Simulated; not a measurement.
Abridged output:

```
Pseudopotential: Pt, paw, valence charge 18
Pseudopotential: Pb, paw, valence charge 14
Crystal: 8 atoms, lattice volume = 177.822 Å³
Basis set: ecut = 420 eV, 3481 PW (Γ), exchange–correlation on 108×54×80 points (8 copies of the dense FFT grid, shifted against one another)
Bands: 72, of which v1, the nominal top of the filled ones, is band 64 counted from 1 (63 counted from 0)
Symmetry: 8 space group operations
k-points: 140 of 576
Functional: x = pbe(κ = 0.804, μ = 0.2195149727645171), c = pbe(β = 0.06672455060314922)
SCF iter   1: F=—  HF=-97718.903231 eV  |F-HF|=—  |Δ(HF+E_count)|=         —  Δρ=2.96e-3  dr2=9.42e-3  ethr=1.77e-3  ⟨swp⟩=6.3  Hψ=38922  notcnv=0  defer=2
SCF iter   2: F=—  HF=-97718.906463 eV  |F-HF|=—  |Δ(HF+E_count)|=   3.23e-3  Δρ=1.72e-3  dr2=3.45e-3  ethr=7.36e-6  ⟨swp⟩=2.9  Hψ=21612  notcnv=0  defer=31
SCF 1 converged in 9 iterations: F = -97718.907067 eV  dr2 = 9.83e-11
SCF converged after 9 iterations
Free energy (F): -97718.907067 eV
Internal energy: -97718.880699 eV  (E = F + TS)
E sigma→0 (E₀):  -97718.893883 eV
Entropy (-TS):   -0.026368 eV (-3.296 meV/atom)
Fermi energy:    15.087463 eV
--- Forces (eV/Å), atoms counted from 1 ---
  atom   1  Pt    -0.00020613     0.00000000    -0.00007191
  atom   2  Pt    -0.00020613     0.00000000     0.00007191
  atom   3  Pt     0.00020613     0.00000000     0.00007191
  atom   4  Pt     0.00020613     0.00000000    -0.00007191
  atom   5  Pb     0.00003975     0.00000000    -0.00028717
  atom   6  Pb     0.00003975    -0.00000000     0.00028717
  atom   7  Pb    -0.00003975     0.00000000     0.00028717
  atom   8  Pb    -0.00003975     0.00000000    -0.00028717
--- Stress (GPa, compression-positive) ---
        0.000139       0.000000       0.000000
        0.000000      -0.001444       0.000000
        0.000000       0.000000      -0.001175
  P = ⅓ Tr σ = -0.0008 GPa (-0.008 kbar)
```

Question: What was computed, and what are the main results?

Answer: PtPb (space group Pnma, No. 62; a hypothetical phase, not in the database extracts checked), 8 atoms in the cell, with the program, PBE, PAW, cutoff 420 eV, scalar-relativistic without spin-orbit coupling. The last SCF converged to F = -97718.907067 eV, or -12214.8634 eV per atom, at a pressure of 0.00 GPa. The total energy compares only with runs of the same code, potentials and settings.

Relaxations started from symmetric cells, and stability against distortions was not tested. The final runs are not spin-polarised. The cell is PtGe, after this change: Ge → Pb; the result is a hypothetical phase, not in the database extracts checked. PtPb changed shape or symmetry markedly on relaxing and may have left the parent's structure type.
